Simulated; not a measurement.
Band-edge transport in semiconductors and insulators: PbSe (Cmcm) under several functionals (unnamed code without spin-orbit coupling). The PBE cell:

Space group Cmcm (No. 63); a = 4.250 Å, b = 11.877 Å, c = 4.448 Å, α = 90.00°, β = 90.00°, γ = 90.00°

| atom | site | symmetry | x | y | z |
|---|---|---|---|---|---|
| Pb | 4c | m2m | 0.0000 | 0.6278 | 0.2500 |
| Se | 4c | m2m | 0.0000 | 0.1334 | 0.7500 |
(The calculation used a cell of 4 atoms; values per cell refer to that cell.)

| Functional | cell relaxed with | volume (Å³/atom) | band gap | electron conductivity mass | hole conductivity mass | Seebeck coefficient, n-type 1e19 cm⁻³ |
|---|---|---|---|---|---|---|
| PBE | PBE+d3bj | 28.07 | 0.71 eV | 0.145 mₑ | 0.21 mₑ | -189 μV/K |
| PBEsol | PBEsol+d3bj | 26.18 | 0.52 eV | 0.115 mₑ | 0.167 mₑ | -164 μV/K |

For the band gap, PBE gives 0.71 eV and PBEsol 0.52 eV: PBE lies 37 % above.

Masses are for dilute carriers at 300 K, harmonic means over directions unless an axis is named. Seebeck coefficients are for the stated density at 300 K, with one relaxation time for all states and whether or not that doping can be reached. Spin-orbit coupling is left out; without it the gap and masses of crystals with these elements can be far off.

PbSe (Cmcm) is not the form stable at room temperature and pressure; it is a metastable, high-pressure, high- or low-temperature or hypothetical form. PBEsol with a dispersion correction tends to overbind, so the cell can be several per cent short, in bad cases over ten, which usually narrows a gap: PbSe (Cmcm).
